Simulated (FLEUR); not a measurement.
**Convergence study of the k-point mesh for Pt (Fm-3m, 1 atom in the cell)**

```
Pt
1.0
    0.00000     1.95412     1.95412
    1.95412     0.00000     1.95412
    1.95412     1.95412     0.00000
Pt
1
Direct
  0.00000   0.00000   0.00000
```

Method of the run: PBEsol, all-electron FLAPW (FLEUR), scalar-relativistic valence.

Base settings: Kmax = 4.1 1/bohr; GmaxXC = 12.3 1/bohr; xcFunctional = PBEs; jspins = 1; l_soc = F; mode = hist; fermiSmearingEnergy = 0.00367493 Htr; mesh (inpgen div1-3) = 10 10 10; inpgen gamma flag = true; Gmax = 12.3 1/bohr.

Moved along: kpt_gamma.

Only quantities that move along the ladder and can be compared are tabulated.

Core times come from one kind of shared machine, to one figure; runs under 30 s give none.

The starting cell has typed, rounded lattice constants, without a prior relaxation at this level. Its lattice was rescaled by up to half a per cent. Spin polarisation is off. Values depend on the basis (sphere radii, cutoffs, local orbitals), which need not be converged.

Steps (kpt_div): 2 2 2; 3 3 3; 4 4 4; 6 6 6; 8 8 8; 10 10 10; 11 11 11; 14 14 14; 17 17 17; 21 21 21; 25 25 25; 28 28 28; 35 35 35.

Problem. What is the coarsest kpt_div that holds the free energy within 1 meV/atom of the last step, with all finer ones?

Solution. 21 21 21, at about 0.4 of the last step's time; the step before is off by 1.3 meV/atom.

```tsv
kpt_div	free energy less the last step's (meV/atom)	core time / last (rough)
2 2 2	4650.62	–
3 3 3	603.57	–
4 4 4	-127.93	–
6 6 6	-107.53	–
8 8 8	11.33	–
10 10 10	19.15	–
11 11 11	-9.35	–
14 14 14	-5.12	–
17 17 17	-1.32	0.2
21 21 21	0.23	0.4
25 25 25	0.01	0.4
28 28 28	0.15	0.6
35 35 35	0.00	1
```
